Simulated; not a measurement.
**How far to go with shifted k-point meshes: Na3BrO (P4mm, 5 atoms in the cell)**

```yaml
crystal:
  lattice:
    - [4.51046, 0.00000, 0.00000]
    - [0.00000, 4.51046, 0.00000]
    - [0.00000, 0.00000, 4.51046]
  atoms:
    - { symbol: Na, position: [0.01108, 0.50000, 0.50000] }
    - { symbol: Na, position: [0.50000, 0.00000, 0.50000] }
    - { symbol: Na, position: [0.50000, 0.50000, 0.00000] }
    - { symbol: Br, position: [0.00000, 0.00000, 0.00000] }
    - { symbol: O, position: [0.50000, 0.50000, 0.50000] }
```

Level of theory: PBEsol, default PAW files made with PBE (plane waves).

Base settings: basis.ecutwfc = 30.9 Ry; kpoints.mp_grid.grid = 6 6 6; hamiltonian.xc = pbesol; hamiltonian.pseudopotentials = {kind: paw} (the program's default PAW files); scf.occupations.method = fermi_dirac; scf.occupations.width = 0.0015 Ry.

In this ladder: kpoints.mp_grid.shift = 0.5 0.5 0.5.

Shifted meshes do not hold Γ, so a gap read on them misses any band edge there.

Only quantities that move along the ladder and can be compared are tabulated.

The count of work is k-points × plane waves × bands × iterations; it is no time. 

The starting cell comes from a database of computed structures (which also holds hypothetical and non-ambient phases and stackings), without a prior relaxation at this level. Its lattice was rescaled by up to half a per cent. One atom was moved a little off its site on purpose. The program's pressure includes its estimate of the finite-basis (Pulay) stress.

Steps (kpoints.mp_grid.grid): 1 1 1; 2 2 2; 3 3 3; 4 4 4; 5 5 5; 6 6 6; 7 7 7; 8 8 8; 9 9 9; 10 10 10; 11 11 11; 12 12 12; 13 13 13; 14 14 14; 16 16 16.

What is the coarsest kpoints.mp_grid.grid that holds the forces within 0.01 eV/Å of the last step, with all finer ones?

2 2 2, at 0.0041 of the last step's count of work; the step before is off by 0.014 eV/Å.

What is the coarsest kpoints.mp_grid.grid that holds the pressure within 0.2 GPa of the last step, with all finer ones?

3 3 3, at 0.021 of the last step's count of work; the step before is off by 0.31 GPa.

| kpoints.mp_grid.grid | free energy less the last step's (meV/atom) | pressure (GPa) | largest difference of a force vector from the last step's (eV/Å) | gap on the mesh (eV) | count of work / last |
|---|---|---|---|---|---|
| 1 1 1 | -588.57 | -6.89 | 0.014 | 7.161 | 0.0041 |
| 2 2 2 | -17.79 | 0.49 | 0.001 | 4.719 | 0.0041 |
| 3 3 3 | -1.08 | 0.78 | 0.000 | 3.511 | 0.021 |
| 4 4 4 | -0.10 | 0.80 | 0.000 | 2.959 | 0.021 |
| 5 5 5 | -0.02 | 0.80 | 0.000 | 2.661 | 0.062 |
| 6 6 6 | 0.00 | 0.80 | 0.000 | 2.481 | 0.062 |
| 7 7 7 | 0.00 | 0.80 | 0.000 | 2.365 | 0.14 |
| 8 8 8 | 0.00 | 0.80 | 0.000 | 2.286 | 0.14 |
| 9 9 9 | 0.00 | 0.80 | 0.000 | 2.229 | 0.26 |
| 10 10 10 | 0.00 | 0.80 | 0.000 | 2.188 | 0.26 |
| 11 11 11 | 0.00 | 0.80 | 0.000 | 2.157 | 0.44 |
| 12 12 12 | 0.01 | 0.80 | 0.000 | 2.132 | 0.44 |
| 13 13 13 | 0.00 | 0.80 | 0.000 | 2.113 | 0.68 |
| 14 14 14 | 0.00 | 0.80 | 0.000 | 2.098 | 0.68 |
| 16 16 16 | 0.00 | 0.80 | 0.000 | 2.075 | 1.0 |

Keys are those of the program.
